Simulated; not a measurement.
```yaml
crystal:
  lattice:
    - [3.31949, 0.00000, 0.00000]
    - [-1.65975, 2.87476, 0.00000]
    - [0.00000, 0.00000, 10.71287]
  atoms:
    - { symbol: In, position: [0.00000, 0.00000, 0.00000] }
    - { symbol: In, position: [0.00000, 0.00000, 0.50000] }
    - { symbol: In, position: [0.33333, 0.66667, 0.25000] }
    - { symbol: In, position: [0.66667, 0.33333, 0.75000] }
```

In (P6_3/mmc), PBEsol, DFPT electron-phonon coupling, linearised Boltzmann equation (plane waves, PAW, scalar-relativistic): the phonon-limited resistivity at 300 K is 11.3 μΩ·cm (x, the basal plane), 11.3 μΩ·cm (y, the basal plane), 8.58 μΩ·cm (z, c). Third figures are kept for the arithmetic.

Q: How anisotropic is it, and between which bounds lies a dense polycrystal with random grains and no boundary scattering?

A: Largest over smallest: 1.32. Upper bound, grains in series: (11.3 + 11.3 + 8.58)/3 = 10.4 μΩ·cm. Lower bound, grains side by side: 3/Σ(1/ρ) = 10.2 μΩ·cm. The best single-crystal direction lies 16 % under the lower bound.

Q: The current-weighted mean free path is 8.45 nm along x and 9.12 nm along z. How does ρ₀ℓ differ between these directions?

A: x: 11.3 × 8.45 = 9.5×10⁻¹⁶ Ω·m²; z: 8.58 × 9.12 = 7.8×10⁻¹⁶ Ω·m², a ratio of 1.22. The size effect in a wire also hangs on the velocities towards its walls, so the isotropic formulas don't carry over to this crystal.

A metal at this level (no band gap). Only scattering by harmonic phonons is included (no impurities, grain boundaries, electron-electron scattering or thermal expansion). Spin-orbit coupling is left out. The squared frequency of the phonon mode least converged on the k mesh is uncertain by about 19 %. The run warned that the eigensolver left some states short of its tolerance. Halving the electron mesh (28x28x8) moves the resistivity by up to 8 % at 300 K, the mean free path by up to 10 %. Smearing 0.20 eV; phonons on a 5x5x2 q mesh, which this run doesn't test.

In (P6_3/mmc) is not the form stable at room temperature and pressure; it is a metastable, high-pressure, high- or low-temperature or hypothetical form.
